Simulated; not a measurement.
A 96-atom cell of C on the N site + Si on the Ga site in wurtzite GaN, charge 0, off equilibrium (a step of a relaxation). Level of theory: PBE, PAW (plane waves to 420 eV). 2×2×2 shifted k-points, no spin polarisation. The relaxation began from host sites, with small random moves.

```
96
Lattice="9.655 0.000 0.000 0.000 11.149 0.000 0.000 0.000 10.486" Properties=species:S:1:pos:R:3 pbc="T T T"
Ga    -0.009     1.854     5.233
Si    -0.015     3.667     2.619
Ga     1.581     0.946     2.616
Ga     1.597     4.658     5.233
C      0.012     1.935     1.987
N      0.008     3.729     4.512
N      1.637     0.919     4.627
N      1.559     4.633     2.005
Ga     0.039     1.861    10.510
Ga    -0.003     3.724     7.837
Ga     1.607     0.929     7.832
Ga     1.577     4.630    10.505
N     -0.003     1.867     7.176
N      0.007     3.728     9.826
N      1.594     0.936     9.838
N      1.615     4.651     7.187
Ga     0.001     7.446     5.247
Ga     0.004     9.308     2.620
Ga     1.603     6.508     2.630
Ga     1.621    10.216     5.248
N      0.002     7.441     1.975
N      0.004     9.294     4.595
N      1.603     6.509     4.594
N      1.617    10.234     1.980
Ga     0.000     7.441    10.487
Ga    -0.001     9.291     7.878
Ga     1.608     6.500     7.870
Ga     1.610    10.242    10.490
N      0.001     7.425     7.230
N     -0.001     9.296     9.851
N      1.612     6.497     9.849
N      1.606    10.211     7.225
Ga     3.218     1.846     5.234
Ga     3.217     3.694     2.637
Ga     4.815     0.924     2.626
Ga     4.823     4.641     5.240
N      3.244     1.871     1.979
N      3.229     3.714     4.579
N      4.827     0.925     4.601
N      4.833     4.634     1.985
Ga     3.212     1.861    10.476
Ga     3.215     3.720     7.862
Ga     4.831     0.927     7.867
Ga     4.820     4.642    10.497
N      3.222     1.865     7.212
N      3.209     3.717     9.834
N      4.831     0.924     9.835
N      4.832     4.648     7.216
Ga     3.225     7.428     5.246
Ga     3.218     9.295     2.626
Ga     4.827     6.495     2.626
Ga     4.827    10.213     5.249
N      3.211     7.427     1.982
N      3.221     9.286     4.600
N      4.831     6.498     4.597
N      4.833    10.210     1.977
Ga     3.211     7.430    10.497
Ga     3.218     9.283     7.881
Ga     4.832     6.499     7.874
Ga     4.833    10.222    10.485
N      3.215     7.429     7.227
N      3.215     9.290     9.846
N      4.830     6.494     9.849
N      4.831    10.216     7.227
Ga     6.437     1.847     5.237
Ga     6.476     3.709     2.622
Ga     8.058     0.917     2.619
Ga     8.018     4.633     5.238
N      6.436     1.861     1.976
N      6.435     3.716     4.588
N      8.038     0.942     4.606
N      8.106     4.612     2.021
Ga     6.440     1.860    10.489
Ga     6.435     3.720     7.866
Ga     8.047     0.933     7.866
Ga     8.062     4.624    10.507
N      6.437     1.868     7.217
N      6.444     3.719     9.852
N      8.056     0.917     9.812
N      8.042     4.645     7.199
Ga     6.437     7.430     5.251
Ga     6.433     9.283     2.621
Ga     8.067     6.510     2.634
Ga     8.045    10.205     5.251
N      6.444     7.420     1.976
N      6.431     9.287     4.593
N      8.050     6.522     4.595
N      8.042    10.240     1.983
Ga     6.443     7.427    10.488
Ga     6.440     9.298     7.877
Ga     8.047     6.504     7.872
Ga     8.047    10.245    10.488
N      6.438     7.428     7.229
N      6.444     9.288     9.850
N      8.049     6.493     9.857
N      8.046    10.212     7.225
```

Which atoms (counted from 1) feel the largest forces, and how much energy is released by the end of this relaxation?


```json
[
 {"atom": "N8", "Fx": "-1.39", "Fy": "-0.79", "Fz": "0.62", "size (eV/Å)": "1.72"},
 {"atom": "N72", "Fx": "1.48", "Fy": "-0.35", "Fz": "0.37", "size (eV/Å)": "1.56"},
 {"atom": "N6", "Fx": "-0.29", "Fy": "0.05", "Fz": "-1.23", "size (eV/Å)": "1.26"},
 {"atom": "C5", "Fx": "-0.37", "Fy": "0.83", "Fz": "0.63", "size (eV/Å)": "1.11"},
 {"atom": "Ga66", "Fx": "-0.69", "Fy": "-0.43", "Fz": "0.07", "size (eV/Å)": "0.82"},
 {"atom": "N15", "Fx": "0.50", "Fy": "-0.15", "Fz": "-0.61", "size (eV/Å)": "0.80"}
]
```
Relaxation lowers the energy by 0.40 eV.
